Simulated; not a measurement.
Related cells compared by their size of the site moment on H.

Cell A: a layer of C (graphite, P6₃/mmc), 33 atoms, hexagonal cell of 9.86 Å (84.2 Å²), symmetry P3m1 within 0.02 Å, 5.2 Å thick under 16 Å of vacuum, in-plane vectors held at the crystal's; planes from bottom to top: C32 | H; added, foreign or displaced atoms, above the top plane: H with no bond to the solid, its nearest contact H···C 5.20 Å; spin state with PBE: net moment 1.0 μB a cell, k-point mesh 3×3×1.
```
C32H
1.0
    9.85996     0.00000     0.00000
   -4.92998     8.53898     0.00000
    0.00000     0.00000    21.19950
C H
32 1
Cartesian
  0.00000   1.42316   8.00000
  1.23250   0.71158   8.00000
 -1.23250   3.55791   8.00000
  0.00000   2.84633   8.00000
 -2.46499   5.69265   8.00000
 -1.23250   4.98107   8.00000
 -3.69749   7.82740   8.00000
 -2.46499   7.11581   8.00000
  2.46499   1.42316   8.00000
  3.69749   0.71158   8.00000
  1.23250   3.55791   8.00000
  2.46499   2.84633   8.00000
  0.00000   5.69265   8.00000
  1.23250   4.98107   8.00000
 -1.23250   7.82740   8.00000
  0.00000   7.11581   8.00000
  4.92998   1.42316   8.00000
  6.16248   0.71158   8.00000
  3.69749   3.55791   8.00000
  4.92998   2.84633   8.00000
  2.46499   5.69265   8.00000
  3.69749   4.98107   8.00000
  1.23250   7.82740   8.00000
  2.46499   7.11581   8.00000
  7.39497   1.42316   8.00000
  8.62747   0.71158   8.00000
  6.16248   3.55791   8.00000
  7.39497   2.84633   8.00000
  4.92998   5.69265   8.00000
  6.16248   4.98107   8.00000
  3.69749   7.82740   8.00000
  4.92998   7.11581   8.00000
  2.46499   5.69265  13.19950
```

Cell B: a layer of C (graphite, P6₃/mmc), 33 atoms, hexagonal cell of 9.86 Å (84.2 Å²), symmetry P3m1 within 0.02 Å, 3.0 Å thick under 16 Å of vacuum, in-plane vectors held at the crystal's; planes from bottom to top: C32 | H; added, foreign or displaced atoms, above the top plane: H with no bond to the solid, its nearest contact H···C 3.03 Å; spin state with PBE: net moment 1.0 μB a cell, k-point mesh 3×3×1.
```yaml
crystal:
  lattice:
    - [9.85996, 0.00000, 0.00000]
    - [-4.92998, 8.53898, 0.00000]
    - [0.00000, 0.00000, 19.46633]
  atoms:
    - { symbol: C, position: [0.08334, 0.16666, 0.41171] }
    - { symbol: C, position: [0.16667, 0.08333, 0.41171] }
    - { symbol: C, position: [0.08332, 0.41666, 0.41168] }
    - { symbol: C, position: [0.16665, 0.33332, 0.41168] }
    - { symbol: C, position: [0.08334, 0.66667, 0.41171] }
    - { symbol: C, position: [0.16665, 0.58333, 0.41168] }
    - { symbol: C, position: [0.08335, 0.91667, 0.41172] }
    - { symbol: C, position: [0.16667, 0.83334, 0.41171] }
    - { symbol: C, position: [0.33333, 0.16665, 0.41172] }
    - { symbol: C, position: [0.41666, 0.08333, 0.41171] }
    - { symbol: C, position: [0.33331, 0.41664, 0.41162] }
    - { symbol: C, position: [0.41666, 0.33331, 0.41166] }
    - { symbol: C, position: [0.33331, 0.66667, 0.41162] }
    - { symbol: C, position: [0.41663, 0.58331, 0.41149] }
    - { symbol: C, position: [0.33333, 0.91667, 0.41172] }
    - { symbol: C, position: [0.41666, 0.83334, 0.41166] }
    - { symbol: C, position: [0.58333, 0.16666, 0.41171] }
    - { symbol: C, position: [0.66667, 0.08335, 0.41168] }
    - { symbol: C, position: [0.58333, 0.41664, 0.41162] }
    - { symbol: C, position: [0.66667, 0.33332, 0.41168] }
    - { symbol: C, position: [0.58333, 0.66667, 0.41142] }
    - { symbol: C, position: [0.66669, 0.58331, 0.41149] }
    - { symbol: C, position: [0.58333, 0.91669, 0.41162] }
    - { symbol: C, position: [0.66669, 0.83337, 0.41149] }
    - { symbol: C, position: [0.83334, 0.16668, 0.41168] }
    - { symbol: C, position: [0.91668, 0.08335, 0.41168] }
    - { symbol: C, position: [0.83334, 0.41666, 0.41168] }
    - { symbol: C, position: [0.91667, 0.33333, 0.41170] }
    - { symbol: C, position: [0.83336, 0.66667, 0.41162] }
    - { symbol: C, position: [0.91668, 0.58333, 0.41168] }
    - { symbol: C, position: [0.83336, 0.91669, 0.41162] }
    - { symbol: C, position: [0.91669, 0.83334, 0.41166] }
    - { symbol: H, position: [0.58333, 0.66667, 0.56710] }
```

Cell C: a layer of C (graphite, P6₃/mmc), 33 atoms, hexagonal cell of 9.86 Å (84.2 Å²), symmetry P3m1 within 0.02 Å, 1.7 Å thick under 16 Å of vacuum, in-plane vectors held at the crystal's; planes from bottom to top: C32 | H, its two faces unlike (dipole correction applied); added, foreign or displaced atoms, above the top plane: H bound to 1 C at 1.13 Å; spin state with PBE: net moment 0.9 μB a cell, k-point mesh 3×3×1.
```xyz
33
Lattice="9.8600 0.0000 0.0000 -4.9300 8.5390 0.0000 0.0000 0.0000 18.0971" Properties=species:S:1:pos:R:3 pbc="T T T"
C      0.0003     1.4230     7.9584
C      1.2294     0.7134     7.9955
C     -1.2339     3.5571     7.9355
C     -0.0041     2.8460     7.9562
C     -2.4650     5.6930     7.9584
C     -1.2349     4.9777     7.9562
C     -3.7029     7.8242     8.0102
C     -2.4650     7.1122     7.9955
C      2.4650     1.4295     8.0102
C      3.7006     0.7134     7.9955
C      1.2240     3.5615     8.0357
C      2.4650     2.8436     8.0486
C     -0.0011     5.6835     8.0357
C      1.2040     4.9646     8.1149
C     -1.2270     7.8242     8.0102
C     -0.0024     7.1172     8.0486
C      4.9297     1.4230     7.9584
C      6.1642     0.7153     7.9562
C      3.7060     3.5615     8.0357
C      4.9341     2.8460     7.9562
C      2.4650     5.6927     8.4626
C      3.7260     4.9646     8.1149
C      1.2399     7.8330     8.0357
C      2.4650     7.1488     8.1149
C      7.3950     1.4248     7.9355
C      8.6257     0.7153     7.9562
C      6.1639     3.5571     7.9355
C      7.3950     2.8463     7.9222
C      4.9311     5.6835     8.0357
C      6.1648     4.9777     7.9562
C      3.6901     7.8330     8.0357
C      4.9323     7.1172     8.0486
H      2.4650     5.6927     9.5887
```

Computed with an electronic-structure code (plane waves, PAW), the program's default PAW set, cutoff 420 eV. The structures are at rest with PBE+D3(BJ), within the held lattices; other levels are single points on them. Neutral cells; Fermi-Dirac smearing of at most 0.05 eV in the solids, energies taken to zero width. The lattices are those relaxed with PBE+D3(BJ), so at other levels the solids can be strained. Larger cells are relaxed from a start prepared with the learned potential CHGNet, on a coarser mesh till forces fall under 0.03 eV/Å, which some starts already meet. Cells are local rest points, mostly with their start's symmetry. No search over spin orders was made beyond those shown. Values are for these cell sizes. A dispersion term ran beside these levels; it doesn't touch the electrons. Spin density integrated in a sphere around each atom; mean over the atoms, with the range where they differ.

Values (μB):

```csv
cell,PBE
A,0.99
B,0.87
C,0.03
```

With PBE the value is lowest for C, where H is bound. A and B both hold an unbound H atom and a net moment of 1.0 μB: the difference between their values reflects how much of the spin density the sphere takes in, not a change of the atom's spin.

The program is a quantum-chemistry and plane-wave code.
